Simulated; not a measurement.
A structure of GaN 3C slid on a shuffle plane (in a parent form that need not be the stable one) off equilibrium:

```xyz
12
Lattice="3.2163 0.0000 0.0000 -1.6081 2.7854 0.0000 0.6433 0.0000 15.7564" Properties=species:S:1:pos:R:3 pbc="T T T"
Ga     0.0000     0.0000     0.0000
N      0.0000     0.0000     1.9695
Ga     0.0000     1.8569     2.6261
N      0.0000     1.8569     4.5956
Ga     0.0000     3.7138     5.2522
N      0.0000     3.7138     7.2217
Ga     0.0000     0.0000     7.8782
N      0.0000     0.0000     9.8478
Ga     0.0000     1.8569    10.5043
N      0.0000     1.8569    12.4739
Ga     0.0000     3.7138    13.1304
N      0.6433     3.7138    15.0999
```

Computed with PBE (plane waves to 420 eV, PAW). Scalar-relativistic, without spin–orbit coupling. Its k-point mesh 9×9×2, Fermi–Dirac width 0.01 eV.

### Question
What forces act on the atoms (eV/Å, in the order given)?

### Answer
```json
[
 {"atom": "Ga1", "Fx": "-0.033", "Fy": "-0.158", "Fz": "0.143"},
 {"atom": "N2", "Fx": "-0.081", "Fy": "0.005", "Fz": "0.074"},
 {"atom": "Ga3", "Fx": "0.016", "Fy": "0.001", "Fz": "-0.056"},
 {"atom": "N4", "Fx": "-0.007", "Fy": "0.000", "Fz": "0.052"},
 {"atom": "Ga5", "Fx": "0.001", "Fy": "0.000", "Fz": "-0.052"},
 {"atom": "N6", "Fx": "0.001", "Fy": "0.001", "Fz": "0.051"},
 {"atom": "Ga7", "Fx": "0.004", "Fy": "0.001", "Fz": "-0.053"},
 {"atom": "N8", "Fx": "0.024", "Fy": "0.003", "Fz": "0.043"},
 {"atom": "Ga9", "Fx": "0.040", "Fy": "0.022", "Fz": "-0.080"},
 {"atom": "N10", "Fx": "0.201", "Fy": "0.120", "Fz": "-0.071"},
 {"atom": "Ga11", "Fx": "0.825", "Fy": "0.052", "Fz": "0.386"},
 {"atom": "N12", "Fx": "-0.991", "Fy": "-0.047", "Fz": "-0.437"}
]
```
